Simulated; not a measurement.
# Short convergence ladders for Ba (Im-3m, 1 atom in the cell)

```yaml
crystal:
  lattice:
    - [-2.49745, 2.49745, 2.49745]
    - [2.49745, -2.49745, 2.49745]
    - [2.49745, 2.49745, -2.49745]
  atoms:
    - { symbol: Ba, position: [0.00000, 0.00000, 0.00000] }
```

Base method: PBE (plane waves, PAW).

Base settings: basis.ecutwfc = 420 eV; kpoints.mp_grid.grid = 9 9 9; hamiltonian.xc = pbe; hamiltonian.pseudopotentials = {kind: paw} (the program's default PAW files); scf.occupations.method = gaussian; scf.occupations.width = 0.1 eV.

The count of work is k-points × plane waves × bands × iterations; it is no time. 

**The q mesh of the phonons**

In this ladder: kpoints.mp_grid.grid = 12 12 12; phonons.method = dfpt.

Only quantities that move along the ladder and can be compared are tabulated.

Thermal sums run over frequencies interpolated from this q mesh.

| phonons.qmesh | vibrational free energy at 300 K (meV/atom) |
|---|---|
| 2 2 2 | -112.15 |
| 3 3 3 | -113.77 |
| 4 4 4 | -114.17 |
| 6 6 6 | -114.04 |

Coarsest phonons.qmesh that holds the vibrational free energy at 300 K within 0.5 meV/atom of the last step, with all finer ones: 3 3 3; the step before is off by 1.9 meV/atom.

**The size of a vacancy's supercell**

On Ba (Im-3m, 2 atoms in the cell), and larger cells.

Steps: 2 x 1 x 1 supercell, one Ba atom taken out, nothing relaxed; 2 x 2 x 1 supercell, one Ba atom taken out, nothing relaxed; and so on, with the mesh thinned in proportion.

Only quantities that move along the ladder and can be compared are tabulated.

```csv
atoms,unrelaxed vacancy energy (eV),count of work / last
2,0.718,0.18
4,1.028,0.38
8,1.184,0.22
12,1.145,1.2
18,1.138,1.8
27,1.109,1.0
```

Smallest size that holds the unrelaxed vacancy energy within 0.1 eV of the last step, with all finer ones: 4, at 0.38 of the last step's count of work; the step before is off by 0.39 eV.

On the base run: the starting cell has typed, rounded lattice constants, without a prior relaxation at this level. Its lattice was rescaled by up to half a per cent.

Left out of this page: 1 run of the series stopped by limits of time or memory.

Keys are those of the program.
